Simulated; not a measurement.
Terminations of the (115) surface of silicon, measured from the surface '2 pairs of surface atoms bonded, B on one of 6 surface atoms (three bonds, no cap there), Cl on every dangling bond elsewhere'. Atoms come from or go to: B: alpha boron, C: graphite, Cl: ½ Cl2(g), Ge: germanium, H: ½ H2(g), Si: silicon. ΔE is the energy of forming the row's surface from that one (negative: more stable at these reservoirs); the vacuum level's shift is aligned on the shared bottom. No zero-point or thermal terms. These are constructed structures in small cells; real faces may alloy, dewet or reconstruct in larger ones, and not all known structures of the face are among them. Slabs of about 16 Å, Fermi-Dirac smearing of 0.025 eV. Bottom of the slabs: built like the top, H on every dangling bond, free. Relaxed from the named starts with such symmetry as they have, on meshes of like density; energies extrapolated to zero smearing; spin only where a row says so; no spin-orbit coupling, no U. Brackets mark spin-polarised runs, whose order is one that fits the cell. Where a second, spin-polarised start was run, the lower counts. A dash marks a value that is undefined for that row (no clear gap, or no work function of a gapped slab) or was not read reliably on its mesh.

Method: PBE (plane waves to 420 eV, PAW).

| surface | atoms added per 1x1 | ΔE per 1x1 (eV) | slab gap (eV) | shift of the vacuum level (eV) | work function (eV) |
|---|---|---|---|---|---|
| 2 pairs of surface atoms bonded, C on one of 6 atoms under the surface, H on every dangling bond | -0.5 B, +0.5 C, -2.5 Cl, +3 H | 3.87 | 1.03 | -1.02 | – |
| 2 pairs of surface atoms bonded, Cl on a paired Si at depth 0.0 Å, H on the other 5 dangling bonds | -0.5 B, -2 Cl, +2.5 H, +0.5 Si | 2.24 | 1.19 | -0.70 | – |
| 2 pairs of surface atoms bonded, Ge on one of 6 atoms of the third shell, H on every dangling bond | -0.5 B, -2.5 Cl, +0.5 Ge, +3 H | 3.09 | 1.19 | -1.06 | – |
| 2 pairs of surface atoms bonded, Cl on a paired Si at depth 1.1 Å, H on the other 5 dangling bonds | -0.5 B, -2 Cl, +2.5 H, +0.5 Si | 2.24 | 1.19 | -0.83 | – |
| unpaired: 0 pairs of surface atoms bonded, no caps (2 Si–Si bonds formed) | -0.5 B, -2.5 Cl, +0.5 Si | 5.78 | 0.54 | -0.71 | – |
| 2 pairs of surface atoms bonded, Ge on all surface atoms, Cl on every dangling bond | -0.5 B, +0.5 Cl, +3 Ge, -2.5 Si | -0.38 | 1.13 | 0.58 | – |
| 2 pairs of surface atoms bonded, B on one of 6 atoms under the surface, Cl on every dangling bond [spin start, no net moment] | +0.5 Cl | -0.83 | – | 0.23 | 6.22 |
| 2 pairs of surface atoms bonded, C on one of 6 surface atoms, H on every dangling bond | -0.5 B, +0.5 C, -2.5 Cl, +3 H | 3.31 | 1.20 | -1.12 | – |
| 2 pairs of surface atoms bonded, Cl on 5 of 6 dangling bonds, none on a one-bond Si at depth 0.8 Å [spin, 1.0 μB a cell] | -0.5 B, +0.5 Si | -0.23 | 0.67 | -0.03 | – |
| 2 pairs of surface atoms bonded, C on one of 6 atoms under the surface, Cl on every dangling bond | -0.5 B, +0.5 C, +0.5 Cl | -0.65 | 1.04 | 0.06 | – |
| 2 pairs of surface atoms bonded, Ge on one of 6 surface atoms, Cl on every dangling bond | -0.5 B, +0.5 Cl, +0.5 Ge | -1.29 | 1.16 | 0.12 | – |
| 2 pairs of surface atoms bonded, Ge on all surface atoms, no caps | -0.5 B, -2.5 Cl, +3 Ge, -2.5 Si | ? | 0.47 | -1.00 | – |

Task: Complete the blanks.

Result: 
- 2 pairs of surface atoms bonded, Ge on all surface atoms, no caps, ΔE per 1x1 (eV): 4.93
